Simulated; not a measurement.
# Convergence series on the (001) slab of NbN (cut from a parent of space group no. 225; 8 atoms in the cell)

```
NbN
1.0
    3.14837     0.00000     0.00000
   -3.14837     3.14837     0.00000
    0.00000     0.00000    22.67870
N Nb
4 4
Direct
  0.01142   0.00151   0.45213
  0.01339   0.51345   0.35412
  0.98796   0.96097   0.64722
  0.99886   0.50482   0.54636
  0.97649   0.50344   0.45097
  0.97059   0.98874   0.35186
  0.00389   0.51202   0.64754
  0.03739   0.01505   0.54979
```

Method: revPBE, PAW files made with PBE (plane waves).

The starting cell comes from a database of computed structures (which also holds hypothetical and non-ambient phases and stackings), without a prior relaxation at this level. The slab is cut from that crystal, and its faces are unrelaxed. Its atoms were displaced at random. Spin polarisation is off. In the base run, forces exceed 1 eV/Å. Without a gap this mesh is coarse (it stands for a supercell whose shortest in-plane vector is 17 Å).

Held fixed: basis.ecutwfc = 30.9 Ry; kpoints.mp_grid.grid = 7 5 1; hamiltonian.xc = revpbe; hamiltonian.pseudopotentials = {kind: paw} (the program's default PAW files); scf.occupations.method = cold; scf.occupations.width = 0.0073 Ry; efield.axis = 3; efield.dipole_correction = true.

ΔF is the free energy per atom less that of the last row (28.0).

The series runs over vacuum between outermost atoms (Å) = 4.0; 5.0; 6.0; 8.0; 10.0; 12.0; 15.0; 16.0; 18.0; 22.0; 28.0.

Task: From which setting on does the energy stay within 0.5 meV/atom of the last one?

Result: From vacuum between outermost atoms (Å) = 10.0 on; the one before it is off by 2.3 meV/atom.

Task: From which setting on does the largest force stay within 0.02 eV/Å of the last one?

Result: From vacuum between outermost atoms (Å) = 10.0 on; the one before it is off by 0.025 eV/Å. The value it settles on is 2.947 eV/Å at this level of theory and with the other settings as held.

```csv
vacuum between outermost atoms (Å),ΔF (meV/atom),largest force (eV/Å),plane waves,iterations
4.0,-37.6,2.232,2115,14
5.0,-26.2,2.452,2303,11
6.0,-12.6,2.695,2483,11
8.0,-2.3,2.923,2865,11
10.0,-0.41,2.945,3255,11
12.0,-0.07,2.947,3655,11
15.0,0.00,2.947,4257,11
16.0,0.01,2.947,4427,11
18.0,0.00,2.947,4827,11
22.0,0.00,2.947,5599,11
28.0,0.00,2.947,6797,11
```

Left out of this page: 1 run of the series unsound by tests on forces, stress, charge or solver warnings.

Keys are those of the program.
